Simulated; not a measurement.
# Sb2Te3: point defects

The parent structure is a 15-atom supercell of Sb$_{2}$Te$_{3}$ in the Bi2Te3 type structure (space group R-3m, No. 166) at its relaxed geometry.

```xyz
15
Lattice="2.1381 1.2344 9.9416 -6.4142 3.7032 0.0000 0.0000 -7.4064 0.0000" Properties=species:S:1:pos:R:3 pbc="T T T"
Sb    -4.2761     2.4688     1.9602
Sb     0.0000    -4.9376     1.9602
Sb    -2.1381    -1.2344     1.9602
Sb    -4.2761     2.4688     7.9814
Sb     0.0000    -4.9376     7.9814
Sb    -2.1381    -1.2344     7.9814
Te    -2.1381    -3.7032     0.0000
Te    -4.2761     0.0000     0.0000
Te     0.0000     0.0000     0.0000
Te    -2.1381    -3.7032     6.2682
Te    -4.2761     0.0000     6.2682
Te     0.0000     0.0000     6.2682
Te     0.0000    -2.4688     3.6734
Te    -2.1381     1.2344     3.6734
Te    -4.2761    -2.4688     3.6734
```

One neutral defect a cell, atoms relaxed at fixed cell.

The values are results of an electronic-structure code, PBE-D3(BJ), PAW, cutoff 420 eV, no SOC, not measurements.

```json
[
 {"case": "perfect supercell", "pressure": "0.0 GPa", "largest displacement of a host atom from its site in the perfect cell": "–"},
 {"case": "Te interstitial (started inside a quintuple layer, 2.51 Å from the nearest host atom), symmetric start", "pressure": "3.7 GPa", "largest displacement of a host atom from its site in the perfect cell": "0.84 Å"},
 {"case": "H interstitial (started in the van der Waals gap, 2.79 Å from the nearest host atom), symmetric start", "pressure": "-0.3 GPa", "largest displacement of a host atom from its site in the perfect cell": "0.08 Å"},
 {"case": "Te on a Sb site (antisite)", "pressure": "___", "largest displacement of a host atom from its site in the perfect cell": "___"},
 {"case": "Te vacancy (central Te plane of the quintuple layer)", "pressure": "-0.89 GPa", "largest displacement of a host atom from its site in the perfect cell": "0.81 Å"}
]
```

Problem. Complete the table.

Solution. 
- Te on a Sb site (antisite), pressure: -0.4 GPa
- Te on a Sb site (antisite), largest displacement of a host atom from its site in the perfect cell: 0.09 Å

In so small a cell the defect repeats every few ångströms: this is an ordered compound, not a dilute defect. A case with no gap was solved on a k-mesh chosen for an insulator, which is coarse for it. Defects with a symmetric start kept the site's symmetry and may sit on a saddle; the others started slightly shaken. All final runs are without spin polarisation.
